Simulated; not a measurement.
A (0001) superlattice of 14 layers of AlN and 4 of GaN (both in the wurtzite type), in-plane lattice that of SiC; the cell holds Al14N18Ga4. The layers are 35.4 Å (AlN) and 10.7 Å (GaN) thick, and the averaged potential energy of an electron has a slope of +2.2 MV/cm × e in AlN.

The numbers are results of PBE (plane waves to 420 eV, PAW), not measurements. Spin–orbit coupling is left out. Its k-point mesh 9×9×1, Fermi–Dirac width 0.01 eV.

Question: What slope does periodicity ask of GaN, and what drop builds up across AlN?

Answer: The potential must return over a period, so the slope in GaN is −(+2.2) × 35.4 / 10.7 = -7.3 MV/cm × e if the steps at the two interfaces cancel; the supercell shows -6.3. The drop across AlN is 0.78 eV.
